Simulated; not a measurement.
A self-consistent single point of a (100) slab of Au (cut from a parent of space group no. 225; 4 atoms in the cell) with the unnamed code.

Level of theory: PBE (plane waves, PAW; the unnamed code).

The change in words: lattice scaled in the plane by 0.98. Reference geometry:
```
Au
1.0
    2.96901     0.00000     0.00000
   -2.96901     2.96901     0.00000
    0.00000     0.00000    22.25690
Au
4
Direct
  0.00000   0.00000   0.45315
  0.00000   0.50000   0.35944
  0.00000   0.00000   0.64056
  0.00000   0.50000   0.54685
```

Reference input (self-consistent single point, DFT, PBE, plane waves, default PAW files): basis.ecutwfc = 420 eV; kpoints.mp_grid.grid = 10 10 1; hamiltonian.xc = pbe; hamiltonian.pseudopotentials = {kind: paw} (the program's default PAW files); scf.occupations.method = gaussian; scf.occupations.width = 0.136 eV. This run's input differs from it in these lines:

Unnamed-code input:
```diff
@@ -3,4 +3,4 @@
   lattice:
-    - [2.969014, 0.000000, 0.000000]
-    - [-2.969014, 2.969014, 0.000000]
+    - [2.909634, 0.000000, 0.000000]
+    - [-2.909634, 2.909634, 0.000000]
     - [0.000000, 0.000000, 22.256900]
@@ -8,5 +8,5 @@
     - { symbol: Au, position_ang: [0.000000, 0.000000, 10.085603] }
-    - { symbol: Au, position_ang: [1.484507, 1.484507, 7.999998] }
+    - { symbol: Au, position_ang: [1.454817, 1.454817, 7.999998] }
     - { symbol: Au, position_ang: [0.000000, 0.000000, 14.256902] }
-    - { symbol: Au, position_ang: [1.484507, 1.484507, 12.171297] }
+    - { symbol: Au, position_ang: [1.454817, 1.454817, 12.171297] }
 basis:
```

The program printed (abridged):

```
SCF iter   1: F=—  HF=-52596.393531 eV  |F-HF|=—  |Δ(HF+E_count)|=         —  Δρ=3.15e-3  dr2=2.19e-1  ethr=1.77e-3  ⟨swp⟩=8.1  Hψ=4184  notcnv=0  defer=5
all-band conjugate gradients solve this SCF's bands
preconditioner: auto → LDOS
SCF iter   2: F=—  HF=-52596.385395 eV  |F-HF|=—  |Δ(HF+E_count)|=   8.14e-3  Δρ=1.98e-3  dr2=1.49e-2  ethr=2.89e-4  ⟨swp⟩=2.4  Hψ=1528  notcnv=0  defer=35
   [... lines left out ...]
SCF iter   4: F=—  HF=-52596.382627 eV  |F-HF|=—  |Δ(HF+E_count)|=   6.42e-4  Δρ=2.20e-4  dr2=6.14e-4  ethr=6.14e-6  ⟨swp⟩=2.1  Hψ=1269  notcnv=0  defer=35
SCF iter   5: F=—  HF=-52596.382580 eV  |F-HF|=—  |Δ(HF+E_count)|=   4.65e-5  Δρ=4.53e-5  dr2=1.80e-5  ethr=8.07e-7  ⟨swp⟩=2.1  Hψ=1324  notcnv=0  defer=35
SCF iter   6: F=—  HF=-52596.382350 eV  |F-HF|=—  |Δ(HF+E_count)|=   2.30e-4  Δρ=1.54e-5  dr2=6.29e-7  ethr=2.37e-8  ⟨swp⟩=2.1  Hψ=1394  notcnv=0  defer=35
SCF iter   7: F=-52596.382351 eV  HF=-52596.382350 eV  |F-HF|=3.02e-8  |Δ(HF+E_count)|=   1.85e-7  Δρ=3.97e-6  dr2=4.67e-8  ethr=1.32e-10  ⟨swp⟩=14.5  Hψ=4945  notcnv=0
SCF 1 converged in 7 iterations: F = -52596.382351 eV  dr2 = 4.67e-8
Free energy (F): -52596.382351 eV
Internal energy: -52596.365433 eV  (E = F + TS)
E sigma→0 (E₀):  -52596.373892 eV
Entropy (-TS):   -0.016917 eV (-4.229 meV/atom)
Fermi energy:    4.208682 eV
--- Forces (eV/Å), atoms counted from 1 ---
  atom   1  Au     0.00000000     0.00000000    -0.09361566
  atom   2  Au     0.00000000     0.00000000    -0.00889435
  atom   3  Au     0.00000000     0.00000000     0.00889435
  atom   4  Au     0.00000000     0.00000000     0.09361566
--- Stress (GPa, compression-positive) ---
       -1.400725       0.000000       0.000000
        0.000000      -1.400725       0.000000
        0.000000       0.000000       0.213441
  P = ⅓ Tr σ = -0.8627 GPa (-8.627 kbar)
  The stress holds the Pulay correction. Without it, at fixed plane waves, as pw.x and ABINIT print it: P = -0.8829 GPa
```

The run converged in 7 iterations. Against the reference run the free energy drops by 26.7 meV/atom and the largest force goes from 0.287 to 0.094 eV/Å.

The starting cell comes from a database of computed structures (which also holds hypothetical and non-ambient phases and stackings), without a prior relaxation at this level. The slab is cut from that crystal, and its faces are unrelaxed. Its lattice was rescaled in the plane by a random factor within 2.5 % of one. For this run, on top of that: lattice scaled in the plane by 0.98. Spin-orbit coupling is off.
